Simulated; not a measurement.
A geometry from early in the relaxation of a constructed model of the (0001) surface of hcp Hf, a pseudomorphic layer of Zr in the host's stacking (bottom of the slab: a bare face, its two planes held).

```yaml
crystal:
  lattice:
    - [3.20485, 0.00000, 0.00000]
    - [-1.60243, 2.77549, 0.00000]
    - [0.00000, 0.00000, 32.00000]
  atoms:
    - { symbol: Hf, position: [0.66667, 0.33333, 0.25344] }
    - { symbol: Hf, position: [0.33333, 0.66667, 0.33262] }
    - { symbol: Hf, position: [0.66667, 0.33333, 0.41180] }
    - { symbol: Hf, position: [0.33333, 0.66667, 0.49097] }
    - { symbol: Hf, position: [0.66667, 0.33333, 0.57015] }
    - { symbol: Hf, position: [0.33333, 0.66667, 0.64932] }
    - { symbol: Zr, position: [0.66667, 0.33333, 0.74655] }
```

Model: 7-atom slab, 15.8 Å thick at the start, 13x13x1 mesh, Fermi-Dirac 0.1 eV, dipole correction, one frame; held to the start's symmetry, so lower structures may exist; no spin, no spin-orbit, no U.

Question: Which of the free atoms feel forces over three tenths of the largest with PBE, and what are they? Held atoms (counted from 1): 1, 2.

Answer: 

| atom | Fx (eV/Å) | Fy | Fz |
|---|---|---|---|
| Zr7 | 0.00 | 0.00 | -1.03 |
| Hf6 | 0.00 | 0.00 | 0.79 |
| Hf5 | 0.00 | 0.00 | 0.32 |
